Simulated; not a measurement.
Starting structure for a constructed model of the (111)B surface of zinc-blende InAs, As-terminated, 2x2 O adatom at H3 (bottom of the slab: 3 H on 4 bottom sites).

```xyz
36
Lattice="8.7479 0.0000 0.0000 -4.3739 7.5759 0.0000 0.0000 0.0000 30.5000" Properties=species:S:1:pos:R:3 pbc="T T T"
In     2.1870     1.2626     9.8944
In     6.5609     1.2626     9.8944
In     0.0000     5.0506     9.8944
In     4.3739     5.0506     9.8944
As     0.0000     2.5253    10.7872
As     4.3739     2.5253    10.7872
As    -2.1870     6.3132    10.7872
As     2.1870     6.3132    10.7872
In     0.0000     2.5253    13.4657
In     4.3739     2.5253    13.4657
In    -2.1870     6.3132    13.4657
In     2.1870     6.3132    13.4657
As     0.0000     0.0000    14.3585
As     4.3739     0.0000    14.3585
As    -2.1870     3.7879    14.3585
As     2.1870     3.7879    14.3585
In     0.0000     0.0000    17.0370
In     4.3739     0.0000    17.0370
In    -2.1870     3.7879    17.0370
In     2.1870     3.7879    17.0370
As     2.1870     1.2626    17.9299
As     6.5609     1.2626    17.9299
As     0.0000     5.0506    17.9299
As     4.3739     5.0506    17.9299
In     2.1870     1.2626    20.6083
In     6.5609     1.2626    20.6083
In     0.0000     5.0506    20.6083
In     4.3739     5.0506    20.6083
As     0.0000     2.5253    21.5012
As     4.3739     2.5253    21.5012
As    -2.1870     6.3132    21.5012
As     2.1870     6.3132    21.5012
H      2.1870     1.2626     8.1044
H      6.5609     1.2626     8.1044
H      0.0000     5.0506     8.1044
O     -2.1870     3.7879    22.3956
```

All values below come from PBE (plane waves to 420 eV, PAW).

Set-up: 36 atoms, 14.3 Å thick at the start with caps and adatoms; mesh 3x3x1; 0.025 eV smearing; dipole correction on; 8 atoms held, the rest relaxed; symmetry of the start imposed; spin-polarised, no spin-orbit, no U. Held atoms (counted from 1): 9, 10, 11, 12, 13, 14, 15, 16.

Q: Which atoms move most when this structure relaxes, how far, and what energy is gained?

A: the energy falls by 3.15 eV; 2 As–O bonds formed; 2 As–In bonds broke. The run ends with a moment of 1.0 μB a cell, a value that depends on the mesh. It is one candidate, not shown to be the stable structure of the face. Moves over a fifth of the largest (Å, atoms counted from 1):

| atom | Δx | Δy | Δz |
|---|---|---|---|
| In25 | -0.66 | 0.38 | -0.51 |
| As30 | 0.60 | 0.46 | 0.49 |
| As31 | -0.10 | -0.75 | 0.49 |
| O36 | -0.47 | 0.27 | 0.60 |
| As29 | 0.20 | -0.11 | 0.53 |
| In4 | 0.00 | 0.00 | 0.56 |
| As32 | -0.07 | 0.04 | 0.38 |
| In28 | -0.27 | 0.15 | -0.01 |
| In26 | 0.16 | -0.03 | 0.22 |
| In27 | 0.11 | -0.13 | 0.22 |
| As21 | 0.05 | -0.03 | -0.24 |
| In18 | 0.17 | -0.10 | 0.03 |

Path of the relaxation:

```csv
step,E − E_final (eV)
1,3.147
4,1.162
7,0.810
10,0.593
14,0.205
17,0.108
20,0.016
23,0.000
```
